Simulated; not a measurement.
A geometry from early in the relaxation of H on the unreconstructed (0001) surface of Ti2AlC (top plane Al), one in a 2x2 cell, started at the site 'top Al'.

```yaml
crystal:
  lattice:
    - [6.13200, 0.00000, 0.00000]
    - [-3.06600, 5.31047, 0.00000]
    - [0.00000, 0.00000, 33.00000]
  atoms:
    - { symbol: Al, position: [0.16667, 0.33333, 0.29310] }
    - { symbol: Al, position: [0.16667, 0.83333, 0.29310] }
    - { symbol: Al, position: [0.66667, 0.33333, 0.29310] }
    - { symbol: Al, position: [0.66667, 0.83333, 0.29310] }
    - { symbol: Ti, position: [0.33333, 0.16667, 0.36087] }
    - { symbol: Ti, position: [0.33333, 0.66667, 0.36087] }
    - { symbol: Ti, position: [0.83333, 0.16667, 0.36087] }
    - { symbol: Ti, position: [0.83333, 0.66667, 0.36087] }
    - { symbol: C, position: [0.00000, 0.00000, 0.39608] }
    - { symbol: C, position: [0.00000, 0.50000, 0.39608] }
    - { symbol: C, position: [0.50000, 0.00000, 0.39608] }
    - { symbol: C, position: [0.50000, 0.50000, 0.39608] }
    - { symbol: Ti, position: [0.16667, 0.33333, 0.43058] }
    - { symbol: Ti, position: [0.16667, 0.83333, 0.43058] }
    - { symbol: Ti, position: [0.66667, 0.33333, 0.43058] }
    - { symbol: Ti, position: [0.66667, 0.83333, 0.43058] }
    - { symbol: Al, position: [0.33333, 0.16667, 0.50000] }
    - { symbol: Al, position: [0.33333, 0.66667, 0.50000] }
    - { symbol: Al, position: [0.83333, 0.16667, 0.50000] }
    - { symbol: Al, position: [0.83333, 0.66667, 0.50000] }
    - { symbol: Ti, position: [0.16667, 0.33333, 0.56942] }
    - { symbol: Ti, position: [0.16667, 0.83333, 0.56942] }
    - { symbol: Ti, position: [0.66667, 0.33333, 0.56942] }
    - { symbol: Ti, position: [0.66667, 0.83333, 0.56942] }
    - { symbol: C, position: [0.00000, 0.00000, 0.60392] }
    - { symbol: C, position: [0.00000, 0.50000, 0.60392] }
    - { symbol: C, position: [0.50000, 0.00000, 0.60392] }
    - { symbol: C, position: [0.50000, 0.50000, 0.60392] }
    - { symbol: Ti, position: [0.33333, 0.16667, 0.63913] }
    - { symbol: Ti, position: [0.33333, 0.66667, 0.63913] }
    - { symbol: Ti, position: [0.83333, 0.16667, 0.63913] }
    - { symbol: Ti, position: [0.83333, 0.66667, 0.63913] }
    - { symbol: Al, position: [0.16667, 0.33333, 0.70690] }
    - { symbol: Al, position: [0.16667, 0.83333, 0.70690] }
    - { symbol: Al, position: [0.66667, 0.33333, 0.70690] }
    - { symbol: Al, position: [0.66667, 0.83333, 0.70690] }
    - { symbol: H, position: [0.16667, 0.33333, 0.75418] }
```

Model: 37-atom slab, 13.7 Å thick at the start under the adsorbate, 5x5x1 mesh, Fermi-Dirac 0.1 eV, dipole correction, one frame; held to the start's symmetry, so lower structures may exist; no spin, no spin-orbit, no U, no dispersion correction.

Q: Which of the free atoms feel forces over three tenths of the largest with PBE, and what are they? Held atoms (counted from 1): 1, 2, 3, 4, 5, 6, 7, 8, 9, 10, 11, 12, 13, 14, 15, 16.

A: 

| atom | Fx (eV/Å) | Fy | Fz |
|---|---|---|---|
| H37 | 0.00 | 0.00 | 0.66 |
| Al34 | 0.31 | 0.18 | -0.18 |
| Al35 | 0.00 | -0.35 | -0.18 |
| Al36 | -0.31 | 0.18 | -0.18 |
| Al33 | 0.00 | 0.00 | -0.23 |
